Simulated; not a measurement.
The parent structure is Be5Pt (space group F-43m, No. 216; a = 5.940 Å; a cell from a computed database, its experimental status unchecked). Axes: x, y, z lie along the cube axes.

Levels (PAW): PBEsol (420 eV, no SOC); HSE06 (420 eV, no spin-orbit coupling).

Its gap is 0.16 eV with PBEsol and 0.36 eV with HSE06.

Modification: the cell is compressed by 3.44 % along y with no lateral relaxation, atoms relaxed at fixed cell.

With PBEsol the gap becomes 0.11 eV.

If the HSE06 correction stayed the same, what would the HSE06 gap be, and what does the HSE06 run give?

A rigid correction of +0.20 eV gives 0.31 eV. The HSE06 run gives 0.33 eV, close to that. The small difference is no firm test of whether the two effects add, since the valence band edge was sampled at different k-points in the two cells.

Single points use the geometry relaxed with PBEsol. HSE06 gaps are upper bounds (no full band path). With Pt present, leaving out spin-orbit coupling can change the band edges. The cells carry an imposed strain or load. No phonon test of stability was made.
